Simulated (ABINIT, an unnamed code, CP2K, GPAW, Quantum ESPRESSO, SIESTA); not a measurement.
Code comparison for TiB2 (P1, 3 atoms in the cell)

Self-consistent single point.

```xyz
3
Lattice="3.0259 0.0000 0.0000 -1.5130 2.6205 0.0000 0.0000 0.0000 3.2288" Properties=species:S:1:pos:R:3 pbc="T T T"
Ti     0.0203     0.0050     0.0008
B     -0.0165     1.7384     1.6248
B      1.5091     0.8772     1.6031
```

All programs got the same cell, k-point mesh and kind of occupations (in the unnamed code's words: kpoints.mp_grid.grid = 8 8 7; scf.occupations.method = fermi_dirac; scf.occupations.width = 0.05 eV); potentials, basis and cutoffs are each program's usual ones.

```json
[
 {"code": "GPAW", "model": "PBE, GPAW PAW datasets PBE (gpaw-data 1.0.1)", "pressure (GPa)": "–", "largest force (eV/Å)": "0.512", "k-points": "226", "cutoff": "950 eV"},
 {"code": "CP2K", "model": "PBE, GPW, DZVP-MOLOPT-SR-GTH basis, GTH-PBE potentials (GTH_POTENTIALS)", "pressure (GPa)": "0.59", "largest force (eV/Å)": "0.508", "k-points": "226", "cutoff": "grid 600 Ry"},
 {"code": "ABINIT", "model": "PBE, PAW (JTH v2.0 PBE PAW)", "pressure (GPa)": "1.21", "largest force (eV/Å)": "0.512", "k-points": "226", "cutoff": "816 eV"},
 {"code": "Quantum ESPRESSO", "model": "PBE, GBRV 1.5 ultrasoft (PBE) pseudopotentials", "pressure (GPa)": "0.64", "largest force (eV/Å)": "0.508", "k-points": "226", "cutoff": "50 Ry"},
 {"code": "unnamed code", "model": "PBE, default PAW files", "pressure (GPa)": "0.66", "largest force (eV/Å)": "0.510", "k-points": "226", "cutoff": "420 eV"},
 {"code": "SIESTA", "model": "GGA PBE, numerical atomic orbitals DZP, PseudoDojo PBE standard norm-conserving potentials (rewritten from UPF to PSML)", "pressure (GPa)": "0.51", "largest force (eV/Å)": "0.524", "k-points": "232", "cutoff": "grid 350 Ry"}
]
```

Size of the force on each atom (eV/Å): Sizes of forces hide their directions.

```tsv
code	Ti1	B2	B3
GPAW	0.448	0.512	0.204
CP2K	0.448	0.508	0.199
ABINIT	0.448	0.512	0.204
Quantum ESPRESSO	0.447	0.508	0.202
unnamed code	0.447	0.510	0.203
SIESTA	0.447	0.524	0.207
```

A dash marks a value that a program does not give, or that is left out as unsure.

The spread over the programs that give each value: pressure within 0.70 GPa; largest force within 0.016 eV/Å.

The starting cell comes from a database of computed structures (which also holds hypothetical and non-ambient phases and stackings), without a prior relaxation at this level. Its atoms were displaced at random from the sites of space group no. 191. On the unnamed code's run: Spin polarisation is off.

Q: Why do the programs differ, and what cannot be compared?

A: Differences of this kind can come from the potentials, where these differ, and from what each basis and cutoff leave unconverged. The zero of total energies and Fermi levels follows the potentials and each program's conventions, so they are not compared here. CP2K and SIESTA use small atom-centred bases, whose incompleteness enters pressures, forces and empty levels differently from a plane-wave cutoff. The unnamed code's pressure is given at a fixed set of plane waves, as the other plane-wave codes print theirs; with its correction for the finite basis it is 0.88 GPa (the shift of 0.22 GPa shows how far the cutoff is from converged). The pressure of GPAW is left out: its cutoff lies under the one at which its stress was checked. The programs reduce the same mesh by symmetry to different extents, which changes the work and not the result.

Left out of this page: Elk and FLEUR (not drawn, or without a comparable value).

The unnamed code is an electronic-structure program.

Keys are those of the unnamed code.
